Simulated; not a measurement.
Impurities on the Si site of alpha quartz. The bounds on chemical potentials count only the phases computed here; "not settled" covers levels within 0.1 eV of a band edge and carriers that are partly localised.

Calculation: PBE, PAW (plane waves to 420 eV). Set-up: 72-site cell; 2×2×2 Γ-centred k-points; host gap 5.68 eV; charged states image-corrected; no spin–orbit coupling; corrections pass 1 eV, so highly charged states may be off by several tenths; flagged in the runs: for some of the defects a doubtful potential alignment, a host whose relaxation on this sampling wasn't shown to rest, a strain field that reaches the edge of the cell.

```tsv
impurity	neighbours in the neutral state (Å)	moment (μB)	E_f of the neutral state (eV; limit and bounding phases)	levels above the VBM (eV)
Mg	O 1.91, O 1.91, O 1.91, O 1.91	2.0	3.64 (O-rich, rock-salt MgO)	(0/−1) 0.92; (−1/−2) 2.19
C	O 1.40, O 1.40, O 1.40, O 1.40	not spin-polarised	2.48 (O-rich, CO2 (Pa-3))	none in the gap
Zr	O 1.94, O 1.94, O 1.95, O 1.95	not spin-polarised	1.23 (O-rich, monoclinic ZrO2)	none in the gap
Ga	O 1.82, O 1.82, O 1.83, O 1.83	1.0	1.93 (O-rich, beta Ga2O3)	not settled
As	O 1.77, O 1.77, O 1.87, O 1.90	1.0	6.92 (Si-rich, SiAs2 (Pbam))	(+1/0) 2.83; (0/−1) 2.99
Ge	O 1.75, O 1.75, O 1.75, O 1.75	not spin-polarised	–	(0/−1) 5.48
Ta	O 1.89, O 1.89, O 1.91, O 1.91	1.0	4.22 (O-rich, Ta2O5 (C2/c))	(+1/0) 4.31
```

Deep levels: Mg, As, Ge, Ta. Shallow donors: none. Shallow acceptors: none. No level in the gap: C, Zr. Not decided here: Ga.
